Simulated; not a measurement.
Lonsdaleite (hexagonal diamond, C) under load (space group P6_3/mmc), the program with PBE, rigid bands. Condition of this run: uniaxial stress along c of 11 GPa (compression positive) (the target of the relaxation). Band gap 3.28 eV, N_c = 1.18e19 cm⁻³ and N_v = 1.91e19 cm⁻³ at 300 K, conductivity masses along x (a = (2.50, 0.00, 0.00) Å; b = (-1.25, 2.16, 0.00) Å; c = (0.00, 0.00, 4.13) Å) of 0.477 mₑ (electrons) and 0.474 mₑ (holes). Take k_BT = 0.02585 eV.

**Question.** What thermal injection velocity √(2k_BT/πm) limits a ballistic channel along the direction named?

**Answer.** 7.79e6 cm/s for electrons and 7.81e6 cm/s for holes, a ratio of √(m_h/m_e) = 0.997, for dilute carriers.

**Question.** A film of it is 2 nm thick, with its normal along the direction named. Estimate the confinement energies in an infinite well.

**Answer.** ħ²π²/(2m t²) = 0.376 eV·nm²/(m/mₑ × t²) gives 197 meV for electrons and 198 meV for holes, so the gap would widen to about 3.68 eV. Finite barriers and nonparabolic bands lower this, and with several valleys or bands the heaviest mass along the normal sets the lowest level, not this average.

**Question.** Find the intrinsic carrier density and the intrinsic Fermi level.

**Answer.** n_i = √(N_c N_v) exp(−E_g/2k_BT) = 1.50e19 × exp(−63.44) = 4.2e-9 cm⁻³. The level lies (k_BT/2) ln(N_v/N_c) = 6 meV from mid-gap (positive towards the conduction band). Each 0.1 eV added to the gap lowers n_i by a factor of 6.9.

Rigid bands with the computed gap, which PBE typically underestimates, so the true intrinsic density would be far lower; masses take one relaxation time for all states. Spin-orbit coupling is left out. Geometry: cell and atoms relaxed with PBEsol.
